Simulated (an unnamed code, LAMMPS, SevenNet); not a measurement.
**Bulk modulus B0 of spinel MgAl2O4: levels of theory against measurement**

Reference value: 195 GPa (measured, 300 K, copied from a table, unchecked, no zero-point or thermal correction; as tabulated in BurnMan's mineral tables).

**Question.** What do ionic model bush1994, ionic model matsui1994, SevenNet-l3i5, LDA, PBE, PBEsol, r²SCAN give, and how far is each from the reference?

**Answer.** 
```
level (code)                                 value (GPa)  cell (Å³/atom)  difference (%)
-------------------------------------------  -----------  --------------  --------------
ionic model bush1994 (shell model, LAMMPS)           285            9.64             +46
ionic model matsui1994 (rigid ions, LAMMPS)          215            9.20           +10.3
SevenNet-l3i5 (SevenNet)                             182            9.74            -6.7
LDA (unnamed code)                                         203            9.22            +4.1
PBE (unnamed code)                                         181            9.73            -7.2
PBEsol (unnamed code)                                      190            9.51            -2.6
r²SCAN (unnamed code)                                      201            9.43            +3.1
```

Leaving aside ionic model bush1994, ionic model matsui1994, which can be fitted to such values or carry a doubt: The reference is not for a static lattice or low temperature, so close values are not ranked against it.

The reference has no zero-point or thermal correction, while the calculations are for a static lattice, so the differences are not the levels' errors alone. A static lattice is as a rule stiffer than a warm one, by over a tenth in soft solids.  Each level is taken at its own relaxed cell. Cutoffs differ between the levels. The unnamed code's density-functional and Hartree–Fock values are scalar-relativistic unless marked +SOC, with PAW data made under PBE.

Empirical potentials (ionic model bush1994, ionic model matsui1994) are fitted to chosen data, which need not cover the solid at hand: agreement can be built in, and what lay outside the fit can be far off. Machine-learned potentials (SevenNet-l3i5) are trained on DFT data, which may include these solids.

Differences are worked out from the printed values.

The unnamed code is a quantum-chemistry and plane-wave program.
